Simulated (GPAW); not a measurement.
A series of runs on SiOs (P2_13, 8 atoms in the cell)

SiOs has the cubic space group P2₁3 (No. 198), Pearson symbol cP8. Conventional cell: a = b = c = 4.7290 Å, α = β = γ = 90.00°. Si on 4a is coordinated by 4 Os at 2.457–2.461 Å and 3 Os at 2.636 Å. Os on 4a is surrounded by 4 Si at 2.457–2.461 Å and 3 Si at 2.636 Å and 6 Os at 2.903 Å. (Neighbours: up to the widest gap in distance over summed covalent radii, below 1.35, at either atom; cation-cation and far metal-metal contacts left out.)

Base run A: LDA (Perdew-Wang 92), GPAW PAW datasets LDA (gpaw-data 1.0.1) (GPAW 25.7.0), self-consistent single point.

Its settings: mode = pw; ecut = 550 eV; xc = LDA; kpts = 5 5 5; mesh shift (steps) = 0 0 0; occupations.name = fermi-dirac; occupations.width = 0.1 eV; nbands = -12; convergence.density = 1e-05 e/electron; convergence.energy = 1e-05 eV/electron; symmetry.symmorphic = false; symmetry.tolerance = 0.0005; maxiter = 100.

The starting cell comes from a database of published, mostly measured structures (it also holds non-ambient and calculated ones), without a prior relaxation at this level. Spin polarisation is off. In the base run, with a pressure of about -8 GPa the cell is away from its equilibrium volume at this level.

ΔF is the free energy per atom less that of run A. A dash stands where there is no value to compare (another energy zero or no entropy term, no result, no spin, no clean gap, or a mesh too coarse for one). 

```csv
run,convergence.bands,ΔF (meV/atom),pressure (GPa),largest force (eV/Å),ending
A,default,0.00,-7.69,0.790,converged
B,all,–,–,–,not converged
C,-2,–,–,–,not converged
D,-4,0.00,-7.69,0.790,converged
```

Run D against A: The free energy hardly moves (within 1 meV/atom), the pressure stays at -7.69 GPa and the largest force stays at 0.790 eV/Å.

Run C against A: The run ended unconverged after 100 iterations.

Run B against A: The run ended unconverged after 100 iterations.
